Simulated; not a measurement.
A working input for HfIr3 (Pm-3m, 4 atoms in the cell) (DFT, PBEsol, plane waves, default PAW files made with PBE):

Input:
```yaml
# HfIr3
crystal:
  lattice:
    - [3.978301, 0.000000, 0.000000]
    - [0.000000, 3.978301, 0.000000]
    - [0.000000, 0.000000, 3.978301]
  atoms:
    - { symbol: Ir, position: [0.000000, 0.500000, 0.500000] }
    - { symbol: Ir, position: [0.500000, 0.500000, 0.000000] }
    - { symbol: Ir, position: [0.500000, 0.000000, 0.500000] }
    - { symbol: Hf, position: [0.000000, 0.000000, 0.000000] }
kpoints:
  mp_grid: { grid: [6, 6, 6] }
hamiltonian:
  xc: pbesol
  pseudopotentials: { kind: paw }
scf:
  occupations: { method: cold, width: 0.2 }
output:
  forces: true
  eigenvalues: true
  stress: true
```

The run converged in 7 iterations: free energy E − TS (on the zero of these files) -50998.1275 eV; Fermi level (on the code's own zero) 23.45 eV; pressure -11.60 GPa. Each of these slips is then made, one at a time:

(1)
```diff
-    - { symbol: Ir, position: [0.000000, 0.500000, 0.500000] }
-    - { symbol: Ir, position: [0.500000, 0.500000, 0.000000] }
-    - { symbol: Ir, position: [0.500000, 0.000000, 0.500000] }
-    - { symbol: Hf, position: [0.000000, 0.000000, 0.000000] }
+    - { symbol: Ir, position_ang: [0.000000, 0.500001, 0.500001] }
+    - { symbol: Ir, position_ang: [0.500001, 0.500001, 0.000000] }
+    - { symbol: Ir, position_ang: [0.500001, 0.000000, 0.500001] }
+    - { symbol: Hf, position_ang: [0.000000, 0.000000, 0.000000] }
```

(2)
```diff
-  occupations: { method: cold, width: 0.2 }
+  occupations: { method: fixed }
```

(3)
```diff
+  convergence: { dr2_threshold: 1.0e+00 eV }
```

Task: What happens in each case?

Result: 
(1) Fractional and Cartesian coordinates mixed up. The run ended without a result after 19 iterations.
```
refused after 19 iterations: one_centre_occupation = 7.93e0 (threshold 2.00e0); read on the Ir atom at site 1 (counted from 0), in its partial waves of l = 1. The loop had accepted its state. The figure is how many electrons the atom's PAW partial-wave expansion lays in one spin orbital inside its sphere. Of a state that the partial waves describe, [...]
```

(2) An odd electron count with paired, fixed occupations. The program stopped before any SCF iteration.
```
Error: inconsistent input (scf.occupations.method, magnetization): a σ = 0 step fill (method: fixed, or a smearing width below the step floor) cannot realise an odd electron count (77) without a locked total moment — the per-k integer fill puts the same N_el/2 bands in each spin channel; set magnetization.spin_polarized: true with magnetization.spi [...]
```

(3) A convergence threshold that is too loose. The run converged in 2 iterations without an error; against the sound input the free energy rises by 1.8 meV/atom and the pressure goes from -11.60 to -11.82 GPa.

The starting cell was generated: these elements placed on a structure prototype, without a prior relaxation; it need not be a known phase or ordering of this composition. Spin polarisation is off. In the base run, with a pressure of about -12 GPa the cell is away from its equilibrium volume at this level. The program's pressure includes its estimate of the finite-basis (Pulay) stress.

Left out of this page: 4 runs of the series outside the window shown, repeating another row's setting, or not comparable.
